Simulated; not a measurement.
## BeF₂ (P3₁21, No. 152)

The numbers are results of PBE-D3(BJ) (plane waves, PAW), not measurements.

Numerical settings: plane-wave cutoff 500 eV, scalar-relativistic PAW data made under PBE.

Cell (relaxed at this level):

```
BeF2
1.0
    4.73354     0.00000     0.00000
   -2.36677     4.09937     0.00000
    0.00000     0.00000     5.19041
Be F
3 6
Direct
  0.46517   0.00000   0.33333
  0.00000   0.46517   0.66667
  0.53483   0.53483   0.00000
  0.41255   0.27510   0.22022
  0.72490   0.13746   0.55356
  0.86254   0.58745   0.88689
  0.27510   0.41255   0.77978
  0.13746   0.72490   0.44644
  0.58745   0.86254   0.11311
```

- equilibrium volume per atom: 11.19 Å³/atom
- equilibrium lattice constant a: 4.734 Å
- c axis length: 5.190 Å

The computed numbers hold no vibrational or temperature effects.

It cost around 4 core-minutes (rough) of CPU time.
